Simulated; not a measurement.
Consider ZnSnP2 in the chalcopyrite structure (space group I-42d, No. 122; a = 5.7023 Å, c = 11.4355 Å). Axes: x, y, z lie along a, b, c of the conventional cell.

Structures relaxed with PBE (PAW, scalar-relativistic without spin-orbit coupling).

Base:

Simulated powder pattern, Cu Kα1, λ = 1.54056 Å (kinematic, ideal powder, no thermal factors, no anomalous dispersion; the 10 strongest lines at most, above 2 %, up to 2θ = 90°):

```tsv
2θ (°)	I/Imax (%)	hkl
27.04	100	(112)
31.26	7.0	(004)
31.35	14	(200)
44.86	38	(204)
44.92	19	(220)
53.11	15	(116)
53.22	29	(312)
72.04	11	(316)
82.82	12	(424)
89.15	6.5	(512)
```

It is then changed as follows: a pure shear with ε_yz = ε_zy = 0.0185, atoms relaxed at fixed cell.

After the change:

Simulated powder pattern, Cu Kα1, λ = 1.54056 Å (kinematic, ideal powder, no thermal factors, no anomalous dispersion; the 10 strongest lines at most, above 2 %, up to 2θ = 90°):

```tsv
2θ (°)	d (Å)	I/Imax (%)	hkl
26.70	3.335	100	(112)
27.38	3.254	98	(1 1 -2)
31.35	2.851	14	(200)
44.00	2.056	20	(024)
44.87	2.018	38	(204)
44.94	2.016	37	(220)
45.75	1.981	18	(0 2 -4)
52.55	1.740	15	(116)
52.67	1.737	15	(132)
53.03	1.725	15	(312)
```

The indices refer to the base's conventional cell; one index is shown for lines that coincide. The space group is now C2 (No. 5).

The cells carry an imposed strain or load. Stability against distortions was not tested.
